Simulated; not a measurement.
## The (110) surface of diamond in its 1x1 cell, relaxed from an ideal cut (the real face may reconstruct), outermost plane spacing 1.26 Å in the ideal cut

Calculation: PBE (plane waves to 420 eV, PAW).

Set-up: 22 atoms, 12.6 Å thick at the start; mesh 10x7x1; 0.025 eV smearing; dipole correction on; all atoms relaxed; symmetry of the start imposed; no spin (no spin-polarised run to compare, though such a face may carry moments), no spin-orbit, no U. The slab shows no gap on its mesh.

```json
{
 "surface energy (mean of both faces)": "5.16 J/m^2",
 "surface_energy_before_relaxation": "6.77 J/m²",
 "work_function_of_the_top_face": "5.38 eV",
 "ionisation potential (bulk valence edge below the top vacuum level)": "6.24 eV",
 "energy_released_by_relaxation": "1.81 eV",
 "cost": "very roughly 100 core-seconds"
}
```
